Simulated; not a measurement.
Effect of x(Ca) = 0.5, 8 atoms, Pmmn on MgO

Take MgO in the rock salt structure (space group Fm-3m, No. 225; a = 4.214 Å) as the base.

The other end (x = 1) is CaO in the rock salt structure (space group Fm-3m, No. 225): 13.54 Å³/atom, gap 3.54 eV.

Modification: Ca replaces 50.0 % of the Mg, ordered in a cell of 8 atoms (starting symmetry Pmmn) and fully relaxed.

Calculations: PBEsol (plane waves to 420 eV, PAW, spin-orbit coupling left out). k-mesh 10×7×5 (Γ-centred); smearing 0.05 eV (Fermi–Dirac), for the changed cell.

```tsv
quantity	base	changed	shift
volume per atom	9.35 Å³	11.50 Å³	+2.15 Å³
density	3.58 g/cm³	3.48 g/cm³	-0.10 g/cm³
shortest interatomic distance	2.107 Å	2.110 Å	+0.003 Å
band gap	4.62 eV	4.29 eV	-0.33 eV
gap character (in this cell's own zone, which can be folded)	direct at Γ	direct at Γ	–
valence-band top at Γ (three highest levels, from the VBM)	0.00, 0.00, 0.00 eV	0.00, -0.03, -0.15 eV	–
mixing energy	–	+79 meV/atom	–
deviation of the volume from the linear (Vegard-type) interpolation	–	+0.5 %	–
bowing parameter b of this ordering, from Eg = [1−x] Eg[0] + x Eg[1] − b x [1−x]	–	-0.8 eV	–
mean first-shell distances	–	Mg–O 2.196 Å (end compound 2.107 Å), Ca–O 2.323 Å (end compound 2.384 Å)	–
```

Final structure:

```xyz
8
Lattice="3.1477 0.0000 0.0000 0.0000 4.5843 0.0000 0.0000 0.0000 6.3759" Properties=species:S:1:pos:R:3 pbc="T T T"
O      0.0000     0.0000     4.1145
O      1.5739     2.2921     2.2614
O      0.0000     0.0000     0.6590
O      1.5739     2.2921     5.7168
Ca     0.0000     2.2921     4.0458
Ca     1.5739     0.0000     2.3301
Mg     0.0000     2.2921     0.7460
Mg     1.5739     0.0000     5.6298
```

Each cell is one ordered arrangement of few atoms, which overstates ordering effects compared with a random alloy. No phonon test of stability was made. Labels are those of the standard path for the cell's own space group.

The program is a first-principles code.
